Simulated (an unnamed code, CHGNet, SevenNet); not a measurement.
# ZnSnO₃ (R-3, No. 148; start mp-14628): properties by level of theory

```json
[
 {"level (code)": "CHGNet 0.3.0 (CHGNet)", "lattice parameter a (Å)": "5.371", "lattice parameter c (Å)": "14.331"},
 {"level (code)": "SevenNet-0 (SevenNet)", "lattice parameter a (Å)": "…", "lattice parameter c (Å)": "…"},
 {"level (code)": "LDA (unnamed code)", "lattice parameter a (Å)": "…", "lattice parameter c (Å)": "13.837"},
 {"level (code)": "PBEsol (unnamed code)", "lattice parameter a (Å)": "5.307", "lattice parameter c (Å)": "14.027"},
 {"level (code)": "PBE-D4 (unnamed code)", "lattice parameter a (Å)": "5.339", "lattice parameter c (Å)": "14.105"}
]
```

### Question
Some entries are withheld; supply them.

### Answer

- SevenNet-0 (SevenNet), lattice parameter a (Å): 5.376
- SevenNet-0 (SevenNet), lattice parameter c (Å): 14.286
- LDA (unnamed code), lattice parameter a (Å): 5.256

Caveats: the relaxation could not lower the start's symmetry, so the cell can be a saddle point above a distorted one (CHGNet 0.3.0, SevenNet-0, LDA, PBEsol, PBE-D4). The unnamed code's density-functional and Hartree–Fock values are scalar-relativistic unless marked +SOC, with PAW data made under PBE.

A start named mp-… is a Materials Project structure, which can be a computed phase never made.
